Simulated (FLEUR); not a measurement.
Worked example: self-consistent single point of C (P-1, 2 atoms in the cell) in FLEUR.

Level of theory: PBE, all-electron FLAPW (FLEUR), scalar-relativistic valence run with FLEUR.

The change in words: atoms moved at random. Reference geometry:
```
C
1.0
    0.00000     1.75545     1.75545
    1.75545     0.00000     1.75545
    1.75545     1.75545     0.00000
C
2
Direct
  0.50000   0.50000   0.50000
  0.75000   0.75000   0.75000
```

Reference input (self-consistent single point, DFT, PBE, all-electron FLAPW (FLEUR), scalar-relativistic valence): Kmax = 4.5 1/bohr; GmaxXC = 13.5 1/bohr; xcFunctional = pbe; jspins = 1; l_soc = F; mode = hist; fermiSmearingEnergy = 0.00183747 Htr; mesh (inpgen div1-3) = 13 13 13; inpgen gamma flag = false; Gmax = 13.5 1/bohr; numbands = 0; maxIterBroyd = 99. This run's input differs from it in these lines:

```diff
@@ -10,4 +10,4 @@
 2
-6 0.5000000000 0.5000000000 0.5000000000
-6 0.7500000000 0.7500000000 0.7500000000
+6 0.5056240000 0.4958900000 0.4917300000
+6 0.7443760000 0.7541100000 0.7582700000
 
@@ -64,4 +64,4 @@
       <atomGroup species="Carbon (C)">
-         <relPos label="                   1">3.000/8.000 3.000/8.000 3.000/8.000</relPos>
-         <relPos label="                   2">-3.000/8.000 -3.000/8.000 -3.000/8.000</relPos>
+         <relPos label="                   1">.3806240000 .3708900000 .3667300000</relPos>
+         <relPos label="                   2">-.3806240000 -.3708900000 -.3667300000</relPos>
          <force calculate="T" relaxXYZ="TTT"/>
```

Output, abridged:

```
 Iteration:     1   Distance:      27.45263476 me/bohr^3
 Iteration:     2   Distance:      25.87034638 me/bohr^3
 Iteration:     3   Distance:       3.72546674 me/bohr^3
 Iteration:     4   Distance:       2.01691305 me/bohr^3
 Iteration:     5   Distance:       0.28366046 me/bohr^3
   [... 3 lines left out ...]
 Iteration:     9   Distance:       0.00277105 me/bohr^3
 Iteration:    10   Distance:       0.00021072 me/bohr^3
 Iteration:    11   Distance:       0.00018157 me/bohr^3
 Iteration:    12   Distance:       0.00000972 me/bohr^3
 Reset of history
 Run finished successfully
 Stop message:
   Structural relaxation: new displacements generated

[file out, last iteration]
             iter=     13
[...]
          total density-effective poten   -1.1215603193E+02
          total charge density-energy d   -1.0895722371E+01
 Updated energy parameters for spin:           1
[...]
 fermi energy and band-weighting factors:

[...]
FERMIE:
          first approx. to ef    (T=0)  :   0.500008 htr   (energy of the highest occ. eigenvalue)
          number of occ. states  (T=0)  :       4396
          first approx. to seigv (T=0)  :   1.066816 htr
          sum of weights of occ. states :   4.000000
          sum of semicore charge        :   0.000000 e
FERHIS:  Fermi-Energy by histogram:
          bandgap                     :   0.129479 htr
   [... lines left out ...]
          charge neutrality (T=0)     :   0.000000    (zero if the highest occ. eigenvalue is "entirely" occupied)
 Direct bandgap for spin            1 :   0.16509531830946678       Htr
   [... lines left out ...]
 ---->    (input%tkb*entropy) TS=              0.0000000000 htr
 ---->    free energy=                       -76.1885202307 htr
      extrapolation for T->0
 ---->    total electron energy=             -76.1885202307 htr
 ***** TOTAL FORCES ON ATOMS *****
 TOTAL FORCE FOR ATOM TYPE=  1  X=  2.447   Y=  2.479   Z=  2.493
                       FX_TOT= 0.034301 FY_TOT= 0.007941 FZ_TOT=-0.005245
```

The run converged in 12 iterations. FLEUR gives forces in its relaxation mode, with a further iteration, so its stop message speaks of a relaxation. Against the reference run the free energy goes up by 20.7 meV/atom and the gap on the mesh goes from 4.266 to 3.523 eV.

The starting cell comes from a database of computed structures (which also holds hypothetical and non-ambient phases and stackings), without a prior relaxation at this level. Its lattice was rescaled by a random factor within 2.5 % of one. For this run, on top of that: atoms moved at random. Values depend on the basis (sphere radii, cutoffs, local orbitals), which need not be converged.

Cost on one core of a shared machine: roughly 60 s.
